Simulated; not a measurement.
Consider the following.

```
CELL_PARAMETERS angstrom
      4.64885     0.00000     0.00000
      0.00000     4.64885     0.00000
      2.32443    -2.32443     3.21091
ATOMIC_POSITIONS crystal
  Mg 0.00000 0.00000 0.00000
  Te 0.75000 0.75000 0.50000
```

No spin polarisation.

Calculations: unnamed code, PBE, PAW, cutoff 420 eV, spin-orbit coupling left out. Settings: 9×9×9 k-points, 0.05 eV Fermi–Dirac smearing.

Question: Predict the gap character, valence-band top at Γ, electron mass and pressure.

Answer: Gap character: direct at Γ
Valence-band top at Γ (three highest levels, from the VBM): 0.00, -0.06, -0.06 eV
Electron mass: 0.17 mₑ (at Γ)
Pressure (mean of the normal stresses, compression positive): -0.23 GPa

Spin-orbit coupling, missing from the scalar runs, can matter with Te. The cells carry an imposed strain or load. Effective masses come from finite differences of ±0.01 Å⁻¹. Stability against distortions was not tested. The cell was made from MgTe in the zinc blende structure (space group F-43m, No. 216) by this change: biaxial strain +1.00 %, plane normal [001], relaxed out of plane.
